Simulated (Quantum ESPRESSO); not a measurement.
**Input and output of a self-consistent single point for Sr3Ru2O7 (I4/mmm, 12 atoms in the cell) (Quantum ESPRESSO)**

Level of theory: PBEsol, GBRV 1.5 ultrasoft (PBESOL) pseudopotentials (plane waves; Quantum ESPRESSO 7.5).

Input as run:

```fortran
&CONTROL
    calculation = 'scf'
    prefix = 'run'
    outdir = './out'
    pseudo_dir = './'
    tprnfor = .true.
    tstress = .true.
/
&SYSTEM
    ibrav = 7
    celldm(1) = 7.46120566
    celldm(3) = 5.1401818504
    nat = 12
    ntyp = 3
    ecutwfc = 40
    ecutrho = 320
    occupations = 'smearing'
    smearing = 'marzari-vanderbilt'
    degauss = 0.019992
    nspin = 2
    starting_magnetization(2) = 0.125
/
&ELECTRONS
    conv_thr = 1e-10
    mixing_beta = 0.2
/
ATOMIC_SPECIES
Sr    87.6200  sr_pbesol_v1.uspp.F.UPF
Ru   101.0700  ru_pbesol_v1.2.uspp.F.UPF
O     15.9990  o_pbesol_v1.2.uspp.F.UPF
ATOMIC_POSITIONS {angstrom}
Sr    0.00000000    0.00000000   10.14749000
Sr    0.00000000    0.00000000   13.87831617
Sr    0.00000000    0.00000000    6.41666383
Ru    0.00000000    0.00000000    1.98038415
Ru    0.00000000    0.00000000   18.31459585
O    -1.97415000    0.00000000    8.18882148
O     0.00000000    1.97415000    1.95866852
O     0.00000000    1.97415000    8.18882148
O    -1.97415000    0.00000000    1.95866852
O     0.00000000    0.00000000   16.32325241
O     0.00000000    0.00000000    3.97172759
O     0.00000000    0.00000000    0.00000000
K_POINTS {automatic}
6 6 6  0 0 0
```

Output (repeated stretches shortened):

```
     G-vector sticks info
     --------------------
     sticks:   dense  smooth     PW     G-vecs:    dense   smooth      PW
     Sum        3715    1853    625               103177    36473    7125

     bravais-lattice index     =            7
     lattice parameter (alat)  =       7.4612  a.u.
     unit-cell volume          =    1067.5188 (a.u.)^3
     number of atoms/cell      =           12
     number of atomic types    =            3
     number of electrons       =       104.00
     number of Kohn-Sham states=           62
     kinetic-energy cutoff     =      40.0000  Ry
     charge density cutoff     =     320.0000  Ry
     scf convergence threshold =      1.0E-10
     mixing beta               =       0.2000
     number of iterations used =            8  plain     mixing
     Exchange-correlation= SLA  PW   PSX  PSC
                           (   1   4  10   8   0   0   0)

     crystal axes: (cart. coord. in units of alat)
               a(1) = (   0.500000  -0.500000   2.570091 )
               a(2) = (   0.500000   0.500000   2.570091 )
               a(3) = (  -0.500000  -0.500000   2.570091 )

     reciprocal axes: (cart. coord. in units 2 pi/alat)
               b(1) = (  1.000000 -1.000000  0.000000 )
               b(2) = (  0.000000  1.000000  0.194546 )
               b(3) = ( -1.000000  0.000000  0.194546 )

     ./sr_pbesol_v1.uspp.F.UPF
     Pseudo is Ultrasoft + core correction, Zval = 10.0
     Using radial grid of  883 points,  6 beta functions with:
     Q(r) pseudized with  6 coefficients,  rinner =    1.400   1.400   1.400
                                                       1.400   1.400

     ./ru_pbesol_v1.2.uspp.F.UPF
     Pseudo is Ultrasoft + core correction, Zval = 16.0
     Using radial grid of  967 points,  6 beta functions with:
     Q(r) pseudized with  8 coefficients,  rinner =    1.300   1.300   1.300
   [... lines left out ...]
         6        O      tau(   6) = (  -0.5000000   0.0000000   2.0740120  )
         7        O      tau(   7) = (   0.0000000   0.5000000   0.4960790  )
         8        O      tau(   8) = (   0.0000000   0.5000000   2.0740120  )
         9        O      tau(   9) = (  -0.5000000   0.0000000   0.4960790  )
        10        O      tau(  10) = (   0.0000000   0.0000000   4.1342483  )
        11        O      tau(  11) = (   0.0000000   0.0000000   1.0059336  )
        12        O      tau(  12) = (   0.0000000   0.0000000   0.0000000  )

     number of k points=    30  Marzari-Vanderbilt smearing, width (Ry)=  0.0200
                       cart. coord. in units 2pi/alat
        k(    1) = (   0.0000000   0.0000000   0.0000000), wk =   0.0046296
        k(    2) = (  -0.1666667   0.0000000   0.0324243), wk =   0.0370370
        k(    3) = (  -0.3333333   0.0000000   0.0648485), wk =   0.0370370
   [... 27 lines left out ...]

     Dense  grid:   103177 G-vectors     FFT dimensions: ( 120, 120, 120)

     Smooth grid:    36473 G-vectors     FFT dimensions: (  81,  81,  81)

     Initial potential from superposition of free atoms

     starting charge     101.9077, renormalised to     104.0000

     negative rho (up, down):  1.786E-01 1.605E-01
     Self-consistent Calculation

     iteration #  1     ecut=    40.00 Ry     beta= 0.20
     Davidson diagonalization with overlap
     ethr =  1.00E-02,  avg # of iterations =  2.0

     negative rho (up, down):  1.765E-01 1.635E-01

     total energy              =    -824.80378605 Ry
     estimated scf accuracy    <       4.05972324 Ry

     total magnetization       =     3.48 Bohr mag/cell
     absolute magnetization    =     3.54 Bohr mag/cell

     iteration #  2     ecut=    40.00 Ry     beta= 0.20
     Davidson diagonalization with overlap
     ethr =  3.90E-03,  avg # of iterations =  2.0

     negative rho (up, down):  1.745E-01 1.671E-01

     total energy              =    -824.97052248 Ry
     estimated scf accuracy    <       0.55164162 Ry

     total magnetization       =     3.78 Bohr mag/cell
     absolute magnetization    =     3.86 Bohr mag/cell

     iteration #  3     ecut=    40.00 Ry     beta= 0.20
     Davidson diagonalization with overlap
     ethr =  5.30E-04,  avg # of iterations =  6.6

   [... lines left out ...]

     total magnetization       =     4.07 Bohr mag/cell
     absolute magnetization    =     4.13 Bohr mag/cell

     iteration # 21     ecut=    40.00 Ry     beta= 0.20
     Davidson diagonalization with overlap
     ethr =  1.29E-13,  avg # of iterations =  2.3

     negative rho (up, down):  1.712E-01 1.799E-01

     Magnetic moment per site  (integrated on atomic sphere of radius R)
     atom   1 (R=0.255)  charge=  6.9822  magn=  0.0070
     atom   2 (R=0.255)  charge=  7.0041  magn=  0.0042
     atom   3 (R=0.255)  charge=  7.0041  magn=  0.0042
     atom   4 (R=0.206)  charge= 11.2782  magn=  1.0760
     atom   5 (R=0.206)  charge= 11.2782  magn=  1.0760
     atom   6 (R=0.206)  charge=  5.4358  magn=  0.1617
     atom   7 (R=0.206)  charge=  5.4358  magn=  0.1617
     atom   8 (R=0.206)  charge=  5.4358  magn=  0.1617
     atom   9 (R=0.206)  charge=  5.4358  magn=  0.1617
     atom  10 (R=0.206)  charge=  5.3514  magn=  0.0688
     atom  11 (R=0.206)  charge=  5.3514  magn=  0.0688
     atom  12 (R=0.206)  charge=  5.4157  magn=  0.2201
     End of self-consistent calculation

 ------ SPIN UP ------------

          k = 0.0000 0.0000 0.0000 (  4567 PWs)   bands (ev):

   -62.7240 -62.7240 -32.7745 -32.7745 -32.7740 -32.7740 -32.7386 -32.7304
   -22.5297 -22.2271 -22.1832  -7.9296  -7.7906  -6.9498  -6.9324  -6.7322
    -5.9292  -5.7599  -4.5276  -4.5276  -4.3760  -4.3018  -4.3018  -4.1780
    -4.1780  -3.8632  -3.7894   4.9444   6.4999   6.4999   6.6788   6.6788
     6.9553   7.0396   7.0396   7.1585   7.6026   7.7994   7.7994   7.8435
     8.1826   8.6343   8.6393   8.6393   8.6648   8.6648   8.6732   9.3133
     9.3133   9.3142  10.1746  10.1746  11.2800  11.2800  11.5134  11.5172
    12.6987  14.2237  14.7668  15.0641  15.8076  15.8508

          k =-0.1667 0.0000 0.0324 (  4584 PWs)   bands (ev):

   -62.7240 -62.7240 -32.7788 -32.7783 -32.7742 -32.7737 -32.7383 -32.7302
   -22.5248 -22.2193 -22.1812  -7.8119  -7.7261  -6.9326  -6.9041  -6.7565
    -6.0171  -5.8475  -4.5156  -4.4481  -4.3942  -4.2825  -4.2413  -4.1746
    -4.1078  -3.8278  -3.7663   4.9280   5.7284   5.9620   6.1157   6.4307
     6.5299   6.6446   6.8843   7.0314   7.5286   7.5877   7.7037   7.8376
     7.9829   8.1498   8.2302   8.4966   8.7506   8.9630   9.1958   9.3603
     9.8435   9.8825  10.1898  10.2906  11.2101  11.2360  12.1584  12.3061
    13.3246  14.7916  15.3707  15.4076  16.2223  16.2556

   [... 28 blocks of this kind left out ...]

 ------ SPIN DOWN ----------

          k = 0.0000 0.0000 0.0000 (  4567 PWs)   bands (ev):

   -61.6182 -61.6181 -31.6468 -31.6468 -31.6462 -31.6462 -31.5878 -31.5786
   -22.5208 -22.2214 -22.1779  -7.6891  -7.5232  -6.6525  -6.6348  -6.3963
    -5.7746  -5.6362  -4.5147  -4.5147  -4.3449  -4.2927  -4.2927  -4.1699
    -4.1699  -3.8150  -3.7554   5.2512   6.8131   6.8131   6.8830   6.8830
     7.1709   7.4036   7.6021   7.6021   7.8952   8.1808   8.3710   8.3710
     8.5361   8.9368   8.9368   8.9854   8.9854   9.5048   9.5753   9.5753
     9.7071   9.7589  10.8533  10.8533  12.1720  12.1720  12.2730  12.2774
    13.2689  14.8008  14.8906  15.1762  15.9115  15.9645

          k =-0.1667 0.0000 0.0324 (  4584 PWs)   bands (ev):

   [... lines left out ...]
     the Fermi energy is    11.9454 ev
!    total energy              =    -825.03799054 Ry
     total magnetization       =     4.07 Bohr mag/cell
     absolute magnetization    =     4.13 Bohr mag/cell
   [... lines left out ...]

     Forces acting on atoms (cartesian axes, Ry/au):

     atom    1 type  1   force =     0.00000000    0.00000000    0.00000000
     atom    2 type  1   force =     0.00000000    0.00000000   -0.00078115
     atom    3 type  1   force =    -0.00000000    0.00000000    0.00078115
     atom    4 type  2   force =     0.00000000    0.00000000    0.00616026
     atom    5 type  2   force =     0.00000000    0.00000000   -0.00616026
     atom    6 type  3   force =     0.00000000    0.00000000    0.00026188
     atom    7 type  3   force =     0.00000000    0.00000000   -0.00026188
     atom    8 type  3   force =     0.00000000    0.00000000    0.00026188
     atom    9 type  3   force =     0.00000000   -0.00000000   -0.00026188
     atom   10 type  3   force =     0.00000000    0.00000000    0.00029059
     atom   11 type  3   force =     0.00000000    0.00000000   -0.00029059
     atom   12 type  3   force =    -0.00000000    0.00000000    0.00000000

     Total force =     0.008807     Total SCF correction =     0.000010

     negative rho (up, down):  1.712E-01 1.799E-01
          total   stress  (Ry/bohr**3)                   (kbar)     P=      -32.89
  -0.00025061  -0.00000000  -0.00000000          -36.87       -0.00       -0.00
  -0.00000000  -0.00025061   0.00000000           -0.00      -36.87        0.00
  -0.00000000   0.00000000  -0.00016964           -0.00        0.00      -24.95

   JOB DONE.
```

The run converged in 21 iterations.

The starting cell comes from a database of computed structures (which also holds hypothetical and non-ambient phases and stackings), without a prior relaxation at this level. Its I4/mmm symmetry holds the RuO6 octahedra unrotated, whereas in the real crystal they are rotated about the c axis. The magnetic order is ferromagnetic, as reached from the typed start; others were not searched systematically, and the real material is a paramagnetic metal close to ferromagnetism. With a pressure of about -3 GPa the cell is away from its equilibrium volume at this level.

Cost on one core of a shared machine: roughly 70 min.
